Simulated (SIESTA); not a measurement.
# A self-consistent single point of TiSe₂ (P-3m1, 3 atoms in the cell) with SIESTA

Level of theory: GGA PBE, numerical atomic orbitals TZP, PseudoDojo PBE standard norm-conserving potentials (rewritten from UPF to PSML) (SIESTA).

The input file:

```
# files in the folder: Ti.psml Se.psml (PseudoDojo PBE standard)
SystemName  TiSe2
SystemLabel TiSe2

NumberOfAtoms                3
NumberOfSpecies              2
%block ChemicalSpeciesLabel
  1 22 Ti
  2 34 Se
%endblock ChemicalSpeciesLabel
LatticeConstant              1.0 Bohr
%block LatticeVectors
     6.565689014    0.000000000    0.000000000
    -3.282845452    5.686053628    0.000000000
     0.000000000    0.000000000   11.718191699
%endblock LatticeVectors
AtomicCoordinatesFormat      Ang
%block AtomicCoordinatesAndAtomicSpecies
     0.000000000    0.000000000    0.000000000  1
    -0.000002071    2.005954336    1.487805930  2
     1.737208071    1.002975664    4.713194070  2
%endblock AtomicCoordinatesAndAtomicSpecies

XC.functional                GGA
XC.authors                   PBE
PAO.BasisSize                TZP
PAO.EnergyShift              0.01 Ry
MeshCutoff                   300 Ry
%block kgrid.MonkhorstPack
    9   0   0  0.0
    0   9   0  0.0
    0   0   5  0.0
%endblock kgrid.MonkhorstPack
OccupationFunction           FD
ElectronicTemperature        1160.45 K

MaxSCFIterations             150
SCF.Mixer.Method             Pulay
SCF.Mixer.Weight             0.2
SCF.Mixer.History            8
SCF.DM.Tolerance             1.0E-05
Diag.ParallelOverK           true
WriteForces                  true
```

The program printed (abridged):

```
reinit: Reading from file input.fdf

reinit: System Name: TiSe2
reinit: System Label: TiSe2

coor:   Atomic-coordinates input format  =     Cartesian coordinates
coor:                                          (in Angstroms)

siesta: Atomic coordinates (Bohr) and species
siesta:      0.00000   0.00000   0.00000  1        1
siesta:     -0.00000   3.79070   2.81155  2        2
siesta:      3.28285   1.89535   8.90665  2        3

siesta: System type = bulk

initatomlists: Number of atoms, orbitals, and projectors:      3    69    54

siesta: ******************** Simulation parameters ****************************
redata: Spin configuration                          = none
redata: Time-Reversal Symmetry                      = T
redata: Number of Atomic Species                    =        2
redata: Mesh Cutoff                                 =   300.0000 Ry
redata: Net charge of the system                    =     0.0000 |e|
redata: Min. number of SCF Iter                     =        0
redata: Max. number of SCF Iter                     =      150
redata: SCF convergence failure will abort job
redata: SCF mix quantity                            = Hamiltonian
redata: Mix DM or H after convergence               =   F
redata: Recompute H after scf cycle                 =   F
redata: Mix DM in first SCF step                    =   T
redata: No kicks to SCF
redata: DM Mixing Weight for Kicks                  =     0.5000
redata: Require Harris convergence for SCF          =   F
redata: Harris energy tolerance for SCF             =     0.000100 eV
redata: Require DM convergence for SCF              =   T
redata: DM tolerance for SCF                        =     0.000010
redata: Require EDM convergence for SCF             =   F
redata: EDM tolerance for SCF                       =     0.001000 eV
redata: Require H convergence for SCF               =   T
redata: Hamiltonian tolerance for SCF               =     0.001000 eV
redata: Require (free) Energy convergence for SCF   =   F
redata: (free) Energy tolerance for SCF             =     0.000100 eV
redata: Using DFT-D3 dispersion                     =   F
redata: Using Saved Data (generic)                  =   F
redata: Method of Calculation                       = Diagonalization
redata: Electronic Temperature                      =  1160.4500 K
redata: Number of TDED substeps                     =        3
redata: Dynamics option                             = Single-point calculation
redata: Save all siesta data in one NC              =   F
redata: ***********************************************************************

%block SCF.Mixers
  Pulay
%endblock SCF.Mixers

%block SCF.Mixer.Pulay
  # Mixing method
  method pulay
  variant stable

  # Mixing options
  weight 0.2000
  weight.linear 0.2000
  history 8
%endblock SCF.Mixer.Pulay

DM_history_depth set to one: no extrapolation allowed by default for geometry relaxation
Size of DM history Fstack: 1
Total number of electrons:    44.000000
Total ionic charge:    44.000000

* ProcessorY, Blocksize:    1  64

* Orbital distribution balance (max,min):    69    69

 Kpoints in:          225 . Kpoints trimmed:          203

siesta: k-grid: Number of k-points = 203
siesta: k-points from Monkhorst-Pack grid
siesta: k-cutoff (effective) =    15.503 Ang
siesta: k-point supercell and displacements
siesta: k-grid:     9     0     0      0.000
siesta: k-grid:     0     9     0      0.000
siesta: k-grid:     0     0     5      0.000

diag: Algorithm                                     = D&C
diag: Parallel over k                               =   F
diag: Use parallel 2D distribution                  =   F
diag: Parallel block-size                           = 64
diag: Parallel distribution                         =     1 x     1
diag: Used triangular part                          = Lower
diag: Absolute tolerance                            =  0.100E-15
diag: Orthogonalization factor                      =  0.100E-05
diag: Memory factor                                 =  1.0000

superc: Internal auxiliary supercell:     7 x     7 x     3  =     147
superc: Number of atoms, orbitals, and projectors:    441  10143   7938

                        Single-point calculation

superc: Internal auxiliary supercell:     7 x     7 x     3  =     147
superc: Number of atoms, orbitals, and projectors:    441  10143   7938

outcell: Unit cell vectors (Ang):
        3.474413    0.000000    0.000000
       -1.737207    3.008930    0.000000
        0.000000    0.000000    6.201000

outcell: Cell vector modules (Ang)   :    3.474413    3.474413    6.201000
outcell: Cell angles (23,13,12) (deg):     90.0000     90.0000    120.0000
outcell: Cell volume (Ang**3)        :     64.8269
new_DM -- step:     1
Initializing Density Matrix...

Attempting to read DM from file... Failed...
DM filled with atomic data:

InitMesh: MESH = 32 x 32 x 72 = 73728
InitMesh: Mesh cutoff (required, used) =   300.000   312.592 Ry

stepf: Fermi-Dirac step function

        iscf     Eharris(eV)        E_KS(eV)     FreeEng(eV)     dDmax    Ef(eV) dHmax(eV)
   scf:    1    -8195.535280    -8208.007265    -8208.010974  1.699760 -3.719789 14.130288
   scf:    2    -8208.595736    -8212.199843    -8212.232301  0.251577 -4.615097  3.347879
   scf:    3    -8212.603824    -8212.872339    -8212.893790  0.101868 -4.414700  2.127868
   scf:    4    -8211.758389    -8212.632246    -8212.665026  0.059693 -4.792378  3.335339
   scf:    5    -8198.520084    -8207.080462    -8207.135863  0.119195 -5.248994 13.731981
   scf:    6    -8214.421874    -8212.945981    -8212.973960  0.147736 -4.713509  1.230004
   [... 2 lines left out ...]
   scf:    9    -8212.992338    -8212.991746    -8213.017163  0.000815 -4.645010  0.112637
   scf:   10    -8212.992676    -8212.992305    -8213.017515  0.001018 -4.640967  0.028167
   scf:   11    -8212.992444    -8212.992381    -8213.017537  0.000257 -4.639529  0.004682
   scf:   12    -8212.992408    -8212.992395    -8213.017538  0.000063 -4.639242  0.000756
   scf:   13    -8212.992393    -8212.992394    -8213.017538  0.000005 -4.639258  0.000370

SCF Convergence by DM+H criterion
max |DM_out - DM_in|         :     0.0000050576
max |H_out - H_in|      (eV) :     0.0003704657
SCF cycle converged after 13 iterations

Using DM_out to compute the final energy and forces

siesta: E_KS(eV) =            -8212.9924

siesta: E_KS - E_eggbox =     -8212.9924

siesta: Atomic forces (eV/Ang):
     1    0.000000    0.000000   -0.000000
     2   -0.000292    0.000168    1.206645
     3    0.000292   -0.000168   -1.206645
   Tot    0.000000    0.000000    0.000000
   Max    1.206645
   Res    0.568818    sqrt( Sum f_i^2 / 3N )
   Max    1.206645    constrained

Stress tensor Voigt[x,y,z,yz,xz,xy] (kbar):      -68.18      -66.98      -76.84       -0.02        0.03        1.04
(Free)E + p*V (eV/cell)    -8210.1581
Target enthalpy (eV/cell)    -8213.0175

siesta: Program's energy decomposition (eV):
siesta: Ebs     =     -1549.437020
siesta: Eions   =      9347.958013
siesta: Ena     =       620.861649
siesta: Ekin    =      4917.726808
siesta: Enl     =     -2876.741724
siesta: Eso     =         0.000000
siesta: Edftu   =         0.000000
siesta: DEna    =        30.530024
siesta: DUscf   =         0.637566
siesta: DUext   =         0.000000
siesta: Ex      =     -1473.331814
siesta: Ec      =       -84.716889
siesta: Exc     =     -1558.048703
siesta: Eharris =     -8212.992393
siesta: Etot    =     -8212.992394
siesta: FreeEng =     -8213.017538

siesta: Atomic forces (eV/Ang):
siesta:      1    0.000000    0.000000   -0.000000
siesta:      2   -0.000292    0.000168    1.206645
siesta:      3    0.000292   -0.000168   -1.206645
siesta: ----------------------------------------
siesta:    Tot    0.000000    0.000000    0.000000

siesta: Stress tensor (static) (eV/Ang**3):
siesta:    -0.042557    0.000648    0.000017
siesta:     0.000648   -0.041809   -0.000010
siesta:     0.000017   -0.000010   -0.047962

siesta: Cell volume =         64.826900 Ang**3

siesta: Pressure (static):
siesta:                Solid            Molecule  Units
siesta:           0.00048041          0.00069833  Ry/Bohr**3
siesta:           0.04410903          0.06411730  eV/Ang**3
siesta:          70.67045298        102.72723924  kBar
```

The run converged in 13 iterations.

The starting cell comes from a database of computed structures (which also holds hypothetical and non-ambient phases and stackings), without a prior relaxation at this level. Its lattice was rescaled by a random factor within 2.5 % of one. Spin polarisation is off, so a magnetic state, if there is one, cannot be reached. Values carry the incompleteness of an atom-centred basis. With a pressure of about 7 GPa the cell is away from its equilibrium volume at this level. Forces in this geometry exceed 1 eV/Å.

Cost on one core of a shared machine: roughly 50 s.
